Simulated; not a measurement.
Base system: Pb in the fcc (Cu type) structure (space group Fm-3m, No. 225; a = 5.040 Å; relaxed with 0.1 eV smearing). Axes: x, y, z lie along the cube axes.

The values are results of Kohn–Sham DFT with the PBE functional, run with PAW and 420 eV plane waves, no spin-orbit coupling, not measurements.

One thing is altered: uniaxial strain ε_zz = +1.50 %, all other strain components held at zero, atoms relaxed at fixed cell.

Problem. What happens to the stress and energy relative to the base?

Solution. The stress (xx, yy, zz, yz, xz, xy; compression positive) is (-0.5, -0.5, -0.7, 0.0, 0.0, 0.0) GPa; the energy rises by 1.0 meV/atom.

Stability against distortions was not tested.
